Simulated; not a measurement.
Take AlN in the wurtzite structure (space group P6_3mc, No. 186; a = 3.114 Å, c = 4.984 Å) as the base.

Levels (PAW): PBEsol (420 eV, no SOC); r2SCAN (500 eV, scalar-relativistic without spin-orbit coupling); HSE06 (420 eV, spin-orbit coupling left out).

At the geometry relaxed with PBEsol, these levels gave the following band gaps, in shuffled order: (a) 5.54 eV, (b) 4.09 eV, (c) 4.82 eV.

Question: Match each gap to its level.

Answer: (a) HSE06; (b) PBEsol; (c) r2SCAN.

Single points use the geometry relaxed with PBEsol. No phonon test of stability was made.
